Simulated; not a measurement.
**PBE against PBEsol: NaCl, pressure 3 GPa**

Base system: NaCl in the rock salt structure (space group Fm-3m, No. 225; a = 5.696 Å).

(Cell as relaxed with PBE.)

Levels (PAW, earlier PAW set): PBE (420 eV, spin-orbit coupling left out); PBEsol (420 eV, no spin-orbit coupling).

Each level relaxes its own structure.

| base | PBE | PBEsol |
|---|---|---|
| volume per atom | 23.10 Å³ | 21.97 Å³ |
| lattice parameter a | 5.696 Å | 5.601 Å |
| band gap | 5.00 eV | 5.01 eV |

One thing is altered: cell and atoms relaxed at a pressure of 3 GPa.

```json
[
 {"quantity": "gap character", "PBE": "direct at Γ", "PBEsol": "direct at Γ"},
 {"quantity": "lattice parameter a", "PBE": "5.508 Å", "PBEsol": "5.431 Å"},
 {"quantity": "shift of the gap caused by the change", "PBE": "+0.40 eV", "PBEsol": "+0.38 eV"}
]
```

PBE's lattice parameter a lies 0.0776 Å above PBEsol's (1.4 %); PBE's shift of the gap caused by the change lies 0.02 eV above PBEsol's; the two agree on the gap character. Neither level is exact; PBEsol is the comparison here, not a measurement.

Load acts through the strain it causes; cell and atoms are relaxed under it. Stability against distortions was not tested.
